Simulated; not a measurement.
## Effect of biaxial strain −2.50 %, plane normal [111], relaxed out of plane on PbSe

Start from PbSe in the rock salt structure (space group Fm-3m, No. 225; a = 6.041 Å). Axes: x, y, z lie along the cube axes.

Modification: biaxial strain −2.50 %, plane normal [111], relaxed out of plane (Cartesian); in-plane vectors clamped, the third vector and the atoms free.

The values are results of LDA (plane waves to 420 eV, PAW, without spin-orbit coupling), not measurements. k-mesh 10×10×10 (Γ-centred); smearing 0.05 eV (Fermi–Dirac).

The volume per atom shrinks by 0.62 Å³, from 27.55 Å³ to 26.93 Å³ and the space group becomes R-3m (No. 166) (base: Fm-3m (No. 225)). The shortest interatomic distance shrinks by 0.021 Å (3.020 Å → 2.999 Å) and the energy increases by 8.3 meV/atom. The band gap remains zero and the out-of-plane strain is +2.81 % (rough). The mean in-plane stress (compression positive) comes out as +2.0 GPa (rough).

Final structure (turned so that z lies along the plane normal):

```
PbSe
1.0
    4.16473     0.00000     0.00000
    2.08236     3.60676     0.00000
    2.08236    -1.20225     3.58583
Pb Se
1 1
Direct
  0.00000   0.00000   0.00000
  0.00000   0.50000   0.50000
```

Cost of the whole job for the changed cell (relaxation, final SCF and bands): around 30 core-seconds (rough).

A case with no gap was solved on a k-mesh chosen for an insulator, which is coarse for it. Without a gap, meshes like the base's 10×10×10 leave anisotropic stresses uncertain by several tenths of a GPa, and small strain energies with them. With Pb present, leaving out spin-orbit coupling can change the band edges. Stability against distortions was not tested. All final runs are without spin polarisation. Gaps under 0.05 eV, about the width of the smearing, are given as zero. The zero or small gap of PbSe can change with the level of theory.

The program is a quantum-chemistry and plane-wave code.
